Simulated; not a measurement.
A computed series for Si: response to strain

Take Si in the diamond structure (space group Fd-3m, No. 227; a = 5.470 Å) as the base. Axes: x, y, z lie along the cube axes.

Strains are applied to the cell and any free atomic positions relax; under biaxial strain the out-of-plane vector relaxes too.

Calculations: Kohn–Sham DFT with the PBE functional, run with PAW and 420 eV plane waves, without spin-orbit coupling.

Candidates:
(a) biaxial strain −2.00 %, plane normal [001], relaxed out of plane
(b) biaxial strain +2.00 %, plane normal [001], relaxed out of plane
(c) biaxial strain +2.50 %, plane normal [001], relaxed out of plane

For the base:

Smallest direct gap: 2.55 eV

Question: Order them by smallest direct gap, highest first.

Answer: (a) biaxial strain −2.00 %, plane normal [001], relaxed out of plane (2.44 eV), (b) biaxial strain +2.00 %, plane normal [001], relaxed out of plane (2.30 eV), (c) biaxial strain +2.50 %, plane normal [001], relaxed out of plane (2.24 eV)

No phonon test of stability was made.
